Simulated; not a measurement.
# Smallest direct gap on the k points sampled of SiGe (model structure, Pmma, No. 51, 4 atoms in the cell) at several levels of theory

No measured value is used here.

```json
[
 {"level (code)": "LDA", "value (eV)": "0.46", "cell (Å³/atom)": "20.81"},
 {"level (code)": "PBEsol+SOC", "value (eV)": "0.45", "cell (Å³/atom)": "21.29"},
 {"level (code)": "r²SCAN+SOC", "value (eV)": "0.75", "cell (Å³/atom)": "21.29"},
 {"level (code)": "r²SCAN0", "value (eV)": "1.87", "cell (Å³/atom)": "21.29"},
 {"level (code)": "G0W0@PBEsol", "value (eV)": "1.02", "cell (Å³/atom)": "21.30"}
]
```

At these levels the smallest gap is indirect and lower: LDA 0.26, PBEsol+SOC 0.24, r²SCAN+SOC 0.54, r²SCAN0 1.63, G0W0@PBEsol 0.85 eV. Computed values are for a static lattice. Spin–orbit coupling is included only where a level's name says +SOC; with heavier elements it mostly lowers gaps and can invert bands.  G0W0@PBEsol: filled d or f shells below the valence bands can shift G0W0 gaps through exchange with them, which wasn't tested here. G0W0@PBEsol: a quasiparticle level at a band edge is in doubt. PBEsol+SOC, r²SCAN+SOC and r²SCAN0 share one PBEsol cell (a = 3.92, b = 3.92, c = 5.54 Å); G0W0@PBEsol is at a cell of nearly the same volume but another shape (3.94, 3.95, 5.47 Å), so part of its difference from the other levels can come from strain; LDA is at the level's own equilibrium cell. Cutoffs and k meshes differ between the levels. The program's density-functional and Hartree–Fock values are scalar-relativistic unless marked +SOC, with PAW data made under PBE.

A model structure was made by putting elements into a prototype or built by hand; it is no filed structure, need not be a known phase, and can be a saddle point held by its symmetry.

The program is an electronic-structure code.
